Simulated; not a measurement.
Structures of equal composition on the (111)A surface of zinc-blende GaAs (Ga plane on top): 2x2 Si adatom at H3; 2x2 Si adatom at T4. The slabs share one bottom face, and each structure is named by its start. These are constructed structures in small cells; real faces may alloy, dewet or reconstruct in larger ones, and not all known structures of the face are among them. Slabs of about 14 Å with all that they carry, Fermi-Dirac smearing of 0.025 eV. Bottom of the slabs: H caps. Relaxed from the named starts with such symmetry as they have, on meshes of like density; energies extrapolated to zero smearing; no spin-orbit coupling, no U. Spin-polarised runs, if any, are marked in brackets, and their order is one that fits the cell; the others ran without spin. Where a second, spin-polarised start was run, the lower counts.

Host crystal: zinc-blende GaAs, with a band gap (PBE, scalar-relativistic without spin-orbit coupling).

Computed with r2SCAN, at the PBE geometry (plane waves to 500 eV, PAW).

Problem. Order them by energy per 1x1 cell (lowest first) at the level r2SCAN, at the PBE geometry.

Solution. 2x2 Si adatom at T4 (0.000 eV [spin, 0.7 μB a cell], no gap over 0.04 eV on the mesh), 2x2 Si adatom at H3 (0.022 eV [spin, 0.8 μB a cell], no gap over 0.04 eV on the mesh)
